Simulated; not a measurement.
rutile VO2 (0 0 1) on rutile TiO2 (0 0 1) (film strained to the substrate, started from cuts of the bulks and a machine-learned relaxation; slabs Ti10O20 and V8O16, both stoichiometric)

A periodic stack without vacuum, rutile VO2 (0 0 1) on rutile TiO2 (0 0 1) (film strained to the substrate, started from cuts of the bulks and a machine-learned relaxation; slabs Ti10O20 and V8O16, both stoichiometric): substrate slab Ti10O20, film V8O16, surface cells [[0, 1], [-1, 0]] and [[0, 1], [-1, 0]], film strained by +0.7 and +0.7 %, outermost planes OTi/OTi and OV/OV as cut, which need not be the usual terminations.

The start was prepared with a machine-learned potential, and the result is one local minimum, with the in-plane cell held and forces under 0.04 eV/Å; the film can end far from its bulk form.

Methods: PBE (plane waves to 420 eV, PAW); r2SCAN (plane waves to 500 eV, PAW). Geometries and values that name no level are of the first. No spin–orbit coupling; the runs are not spin-polarised; PBE gaps are too small against experiment. Its k-point mesh 6×6×1, Fermi–Dirac width 0.05 eV.

- interface area: 21.6 Å²
- period: 26.00 Å
- heights between the nearest atoms of the two slabs at the two interfaces: 1.44 and 1.45 Å
- Ti–V contacts across the interfaces within 1.22 times the sum of covalent radii: 12, mean 3.43 Å
- O–Ti contacts across the interfaces within 1.22 times the sum of covalent radii: 4, mean 2.02 Å
- O–V contacts across the interfaces within 1.22 times the sum of covalent radii: 4, mean 1.99 Å
- hole barrier (PBE): 1.47 eV
- electron barrier (PBE): 0.39 eV
- hole barrier (r2SCAN on the PBE geometry): 1.72 eV
- electron barrier (r2SCAN on the PBE geometry): 0.47 eV

```
CELL_PARAMETERS angstrom
      4.64302     0.00012     0.09882
      0.00017     4.64345    -0.02555
     -0.54624     0.20534    25.98966
ATOMIC_POSITIONS crystal
  Ti 0.98686 0.13473 0.07881
  Ti 0.49787 0.62316 0.02778
  O  0.28081 0.83877 0.08206
  O  0.78159 0.95068 0.02457
  O  0.16894 0.33879 0.02451
  O  0.67112 0.44794 0.08253
  Ti 0.96487 0.15814 0.19310
  Ti 0.46633 0.65904 0.14220
  O  0.27673 0.84003 0.19656
  O  0.77787 0.94971 0.13933
  O  0.16828 0.34031 0.13924
  O  0.66672 0.44997 0.19642
  Ti 0.97147 0.13386 0.30732
  Ti 0.46893 0.64316 0.25651
  O  0.27550 0.83722 0.31063
  O  0.77541 0.94807 0.25357
  O  0.16598 0.33864 0.25365
  O  0.66589 0.44692 0.31075
  Ti 0.96909 0.12760 0.42164
  Ti 0.46884 0.62327 0.37083
  O  0.27902 0.83622 0.42505
  O  0.77766 0.94559 0.36774
  O  0.16789 0.33568 0.36800
  O  0.66936 0.44573 0.42514
  Ti 0.99321 0.16433 0.53592
  Ti 0.48299 0.65517 0.48521
  O  0.28121 0.83635 0.53979
  O  0.78096 0.94819 0.48234
  O  0.17150 0.33897 0.48177
  O  0.66887 0.44867 0.53984
  V  0.99655 0.16066 0.65234
  V  0.50802 0.67342 0.59821
  O  0.27628 0.84749 0.64667
  O  0.68243 0.44218 0.64677
  O  0.77127 0.93780 0.59534
  O  0.16400 0.33021 0.59600
  V  0.97622 0.14317 0.76040
  V  0.49122 0.65607 0.70313
  O  0.27267 0.85082 0.75400
  O  0.68608 0.43667 0.75408
  O  0.78016 0.94435 0.70094
  O  0.18233 0.34601 0.70227
  V  0.98856 0.13382 0.86143
  V  0.47641 0.64326 0.80420
  O  0.27947 0.84307 0.86330
  O  0.68273 0.44016 0.86209
  O  0.77259 0.93619 0.81030
  O  0.18595 0.35037 0.81019
  V  0.00624 0.11346 0.96595
  V  0.49271 0.62818 0.91167
  O  0.27146 0.84915 0.96884
  O  0.66477 0.45569 0.96836
  O  0.77585 0.93847 0.91768
  O  0.18291 0.34488 0.91758
```
